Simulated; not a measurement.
This concerns the energy change on adding O to slab B from O2 (gas). Reaction: cell B + 1/2 O2 (gas) → cell A. A negative value means that the right-hand side lies lower.

Cell A: a slab of composition BaRu90N2O built on Ru (hcp, P6₃/mmc) (0001), with its 90 Ru atoms on or near that crystal's sites, 94 atoms, oblique cell of 16.33 × 8.17 Å (115.5 Å²), symmetry P1 within 0.02 Å, 13.8 Å thick under 16 Å of vacuum, in-plane vectors held at the crystal's; planes from bottom to top: Ru18 × 4 | O | Ru9 | Ba | Ru9 | N × 2, its two faces unlike (dipole correction applied); foreign atoms: N2 bound through N to 1 Ru at 1.92 Å; BaO with its O in a threefold hollow of the Ru terrace, bound to 3 Ru, and its Ba next to 2 Ru at 3.22–3.24 Å; against B it holds O more, on a cell with 18 atoms a plane; spin state with PBE: run without spin, k-point mesh 3×5×1.
```
BaRu90N2O
1.0
   16.33162     0.00000     0.00000
    4.08290     7.07180     0.00000
    0.00000     0.00000    29.87236
Ru N Ba O
90 2 1 1
Direct
  0.94259   0.22437   0.27175
  0.10825   0.22591   0.27169
  0.27631   0.22409   0.27158
  0.44273   0.22448   0.27135
  0.61059   0.22279   0.27172
  0.77664   0.22357   0.27160
  0.94302   0.55739   0.27189
  0.10839   0.55840   0.27171
  0.27617   0.55771   0.27158
  0.44251   0.55807   0.27136
  0.61043   0.55688   0.27165
  0.77670   0.55720   0.27173
  0.94278   0.89127   0.27176
  0.10884   0.89151   0.27159
  0.27632   0.89062   0.27155
  0.44263   0.89082   0.27133
  0.61002   0.89063   0.27142
  0.77659   0.89065   0.27181
  0.99790   0.00243   0.34039
  0.16481   0.00221   0.34080
  0.33189   0.00184   0.34013
  0.49850   0.00195   0.34107
  0.66513   0.00205   0.34048
  0.83197   0.00153   0.34147
  0.99793   0.33562   0.34109
  0.16473   0.33574   0.34081
  0.33199   0.33515   0.34010
  0.49879   0.33486   0.34133
  0.66487   0.33567   0.34088
  0.83184   0.33568   0.34141
  0.99792   0.66944   0.34123
  0.16477   0.66902   0.34089
  0.33207   0.66836   0.34010
  0.49870   0.66831   0.34133
  0.66522   0.66844   0.34038
  0.83131   0.66898   0.34205
  0.94200   0.22573   0.41382
  0.10786   0.22596   0.41268
  0.27596   0.22458   0.41219
  0.44330   0.22345   0.41251
  0.60960   0.22519   0.41346
  0.77654   0.22407   0.41215
  0.94305   0.55684   0.41356
  0.10790   0.55882   0.41289
  0.27633   0.55746   0.41222
  0.44313   0.55740   0.41251
  0.60926   0.55757   0.41316
  0.77646   0.55590   0.41428
  0.94220   0.89159   0.41392
  0.10792   0.89280   0.41269
  0.27599   0.89097   0.41222
  0.44310   0.89056   0.41253
  0.60881   0.89149   0.41240
  0.77674   0.89172   0.41410
  0.99856   0.00210   0.48442
  0.16446   0.00242   0.48379
  0.33084   0.00301   0.48387
  0.50166   0.99856   0.48604
  0.66356   0.99713   0.48246
  0.83247   0.99619   0.48554
  0.99373   0.33916   0.48583
  0.16454   0.33581   0.48372
  0.33140   0.33534   0.48387
  0.50223   0.33185   0.48638
  0.66262   0.33999   0.48359
  0.83280   0.33774   0.48539
  0.99263   0.67509   0.48582
  0.16509   0.66881   0.48351
  0.33155   0.66905   0.48397
  0.50234   0.66420   0.48599
  0.66289   0.67603   0.48270
  0.83137   0.66866   0.48338
  0.10910   0.22508   0.55496
  0.27533   0.22463   0.55528
  0.43797   0.22859   0.55395
  0.11114   0.55752   0.55438
  0.27691   0.55702   0.55537
  0.43769   0.56340   0.55420
  0.11031   0.88785   0.55477
  0.27498   0.89213   0.55544
  0.43767   0.89553   0.55344
  0.01071   0.98194   0.61926
  0.16620   0.00051   0.62401
  0.32709   0.00632   0.62343
  0.01636   0.32088   0.63534
  0.16743   0.33305   0.62399
  0.32677   0.33887   0.62397
  0.01017   0.66066   0.61805
  0.16722   0.66649   0.62388
  0.32600   0.67581   0.62420
  0.97799   0.35734   0.69691
  0.95765   0.37683   0.73345
  0.67078   0.15318   0.58050
  0.77333   0.22562   0.52865
```

Cell B: a slab of Ru (hcp, P6₃/mmc) cut along (0001), 93 atoms, oblique cell of 16.33 × 8.17 Å (115.5 Å²), symmetry Pm within 0.02 Å, 13.7 Å thick under 16 Å of vacuum, in-plane vectors held at the crystal's; planes from bottom to top: Ru18 × 4 | Ru9 | Ba | Ru9 | N × 2, its two faces unlike (dipole correction applied); added, foreign or displaced atoms, above the top plane and within the planes: a single Ba atom on the lower Ru terrace, next to 2 Ru of that terrace; N2 bound through N to 1 Ru at 1.92 Å; spin state with PBE: run without spin, k-point mesh 3×5×1.
```
BaRu90N2
1.0
   16.33162     0.00000     0.00000
    4.08290     7.07180     0.00000
    0.00000     0.00000    29.87236
Ru N Ba
90 2 1
Direct
  0.94474   0.22196   0.27134
  0.11049   0.22285   0.27130
  0.27852   0.22148   0.27132
  0.44485   0.22160   0.27125
  0.61226   0.22107   0.27161
  0.77837   0.22155   0.27157
  0.94474   0.55523   0.27134
  0.11053   0.55624   0.27131
  0.27836   0.55497   0.27133
  0.44485   0.55537   0.27125
  0.61223   0.55438   0.27150
  0.77856   0.55477   0.27145
  0.94486   0.88848   0.27135
  0.11053   0.88936   0.27131
  0.27852   0.88814   0.27132
  0.44476   0.88857   0.27125
  0.61223   0.88784   0.27150
  0.77837   0.88837   0.27157
  0.99997   0.99995   0.34051
  0.16688   0.99971   0.34046
  0.33405   0.99929   0.33998
  0.50060   0.99945   0.34112
  0.66710   0.99946   0.34092
  0.83399   0.99934   0.34130
  0.99994   0.33339   0.34036
  0.16688   0.33321   0.34046
  0.33407   0.33258   0.33992
  0.50060   0.33273   0.34113
  0.66710   0.33301   0.34092
  0.83376   0.33308   0.34124
  0.99997   0.66677   0.34051
  0.16684   0.66649   0.34054
  0.33407   0.66595   0.33992
  0.50060   0.66602   0.34112
  0.66716   0.66618   0.34078
  0.83376   0.66607   0.34124
  0.94496   0.22232   0.41311
  0.10963   0.22371   0.41216
  0.27813   0.22194   0.41196
  0.44535   0.22090   0.41252
  0.61138   0.22195   0.41299
  0.77841   0.22129   0.41331
  0.94496   0.55443   0.41311
  0.10970   0.55673   0.41240
  0.27849   0.55484   0.41200
  0.44535   0.55506   0.41252
  0.61115   0.55570   0.41282
  0.77803   0.55530   0.41358
  0.94507   0.88826   0.41329
  0.10970   0.89053   0.41240
  0.27813   0.88847   0.41196
  0.44545   0.88789   0.41263
  0.61115   0.88867   0.41282
  0.77841   0.88855   0.41331
  0.99505   0.00523   0.48527
  0.16608   0.00068   0.48329
  0.33271   0.00062   0.48374
  0.50432   0.99597   0.48646
  0.66786   0.99590   0.48268
  0.83274   0.00060   0.48324
  0.99690   0.33643   0.48507
  0.16608   0.33384   0.48329
  0.33337   0.33312   0.48371
  0.50347   0.32986   0.48609
  0.66786   0.33504   0.48268
  0.83304   0.33318   0.48292
  0.99505   0.67134   0.48527
  0.16688   0.66645   0.48302
  0.33337   0.66680   0.48371
  0.50432   0.66206   0.48646
  0.66672   0.66662   0.48309
  0.83304   0.66741   0.48292
  0.11009   0.22324   0.55437
  0.27598   0.22361   0.55519
  0.43850   0.22739   0.55415
  0.11205   0.55659   0.55373
  0.27762   0.55571   0.55519
  0.43850   0.56228   0.55415
  0.11205   0.88597   0.55373
  0.27598   0.89109   0.55519
  0.43857   0.89476   0.55353
  0.00932   0.98562   0.61661
  0.16653   0.99981   0.62351
  0.32699   0.00634   0.62338
  0.01534   0.31799   0.63363
  0.16653   0.33379   0.62351
  0.32609   0.33946   0.62400
  0.00932   0.66240   0.61661
  0.16652   0.66681   0.62329
  0.32609   0.67504   0.62400
  0.97284   0.36049   0.69468
  0.94958   0.38375   0.73083
  0.65491   0.17843   0.58039
```

Reference: an isolated O2 molecule (triplet) in a box of 11 × 11 × 13 Å.

All numbers come from an electronic-structure code, plane waves with PAW, the program's default PAW set, cutoff 420 eV, 500 eV for r2SCAN. The structures are at rest with PBE, within the held lattices; other levels are single points on them. Neutral cells; Fermi-Dirac smearing of at most 0.10 eV in the solids, energies taken to zero width. The lattices are those relaxed with PBE or held as stated, so at other levels the solids can be strained, which adds to the spread. Larger cells are relaxed from a start prepared with the learned potential CHGNet, on a coarser mesh till forces fall under 0.03 eV/Å, which some starts already meet. A dispersion term (D3(BJ), or D4 for r2SCAN) was computed beside these levels and is taken off wherever the name lacks it. The PAW files were made for PBE and serve at the other functionals too. Space groups of crystals are read within 0.01 Å. Static lattices, no vibrational contributions. No structure search was made; lower ones may exist. Spin-orbit coupling is left out. No Hubbard U is applied. No correction for cell size. Cell B has symmetry Pm within 0.02 Å and got no random move, so less symmetric positions, which may lie lower, weren't tried.

Question: What value does PBE give?

Answer: -3.02 eV, for cell B + 1/2 O2 (gas) → cell A.

Question: How does the value move with the functional?

Answer: 
```
Functional  value (eV)  less PBE
----------  ----------  --------
r2SCAN           -3.28     -0.26
```

The levels shown span 0.26 eV, from r2SCAN (-3.28) to PBE (-3.02).
